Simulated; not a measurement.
This concerns the energy of one form of B over another. The value is E(A) − E(B), in meV per atom.

A: B (diamond, Fd-3m), 2 atoms in the cell; this is a structure built by hand that this text hasn't matched to a measured one, k-point mesh 16×16×16 on the run's own vectors.
```
B
1.0
    0.00000     2.02595     2.02595
    2.02595     0.00000     2.02595
    2.02595     2.02595     0.00000
B
2
Direct
  0.50000   0.50000   0.50000
  0.75000   0.75000   0.75000
```

B: B (R-3m), 12 atoms in the cell, k-point mesh 8×8×8 on the run's own vectors.
```xyz
12
Lattice="-2.4493 4.2423 0.0000 -4.8986 0.0000 0.0000 -2.4493 1.4141 4.1821" Properties=species:S:1:pos:R:3 pbc="T T T"
B     -2.4493     3.2349     1.3607
B     -7.3479     2.4215     2.8214
B     -0.8725     0.5037     1.3607
B     -8.9248     5.1527     2.8214
B     -4.0262     0.5037     1.3607
B     -5.7711     5.1527     2.8214
B     -4.8986     3.9866     3.8781
B     -4.8986     1.6698     0.3040
B     -3.8954     2.2490     3.8781
B     -5.9018     3.4074     0.3040
B     -5.9018     2.2490     3.8781
B     -3.8954     3.4074     0.3040
```

All numbers come from an electronic-structure code, plane waves with PAW, the program's default PAW set, cutoff 500 eV. The structures are at rest with PBE; other levels are single points on them. Neutral cells; Fermi-Dirac smearing of at most 0.05 eV in the solids, energies taken to zero width. The lattices are those relaxed with PBE, so at other levels the solids can be strained. A dispersion term (D3(BJ), or D4 for r2SCAN) was computed beside these levels and is taken off wherever the name lacks it. No zero-point or thermal terms. No structure search was made; lower ones may exist. No phonons were computed, so the higher form may be unstable once its symmetry is let go.

What is the computed value (r2SCAN)?

995 meV/atom for A less B, so B (R-3m) (B) lies lower.
